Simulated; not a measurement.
HfFe2 (Fd-3m, No. 227; structure not from a measured cell), treated with LDA (PAW).

Run with plane-wave cutoff 500 eV, 14×14×14 k mesh, Fermi–Dirac smearing 0.1 eV, spin-polarised start, scalar-relativistic PAW data made under PBE.

Cell (relaxed at this level):

Fe₂Hf is modelled in the cubic space group Fd-3m, origin choice 1 (No. 227), the cubic Laves (MgCu2 type) structure, Pearson symbol cF24. Lattice parameters: a = 6.7629 Å, b = 6.7629 Å, c = 6.7629 Å, α = 90.00°, β = 90.00°, γ = 90.00°. Hf on 8b is surrounded by 12 Fe at 2.804 Å and 4 Hf at 2.928 Å. Fe on 16c sees 6 Fe at 2.391 Å and 6 Hf at 2.804 Å. (Neighbours: up to the widest gap in distance over summed covalent radii, below 1.35, at either atom.)
(The calculation used a cell of 6 atoms; values per cell refer to that cell.)

Question: Give the computed magnetic moment (largest site, within a sphere).

Answer: 
- magnetic moment (largest site, within a sphere): 1.14 μB

The run finds no gap.

Note: the magnetic order was assumed, not searched for or taken from measurement; the relaxation could not lower the start's symmetry, so the cell can be a saddle point above a distorted one.

Moments are spin moments.

Spin–orbit coupling is not included.

The computed numbers hold no vibrational or temperature effects.

Computing time: about 4 core-minutes (a rough figure).
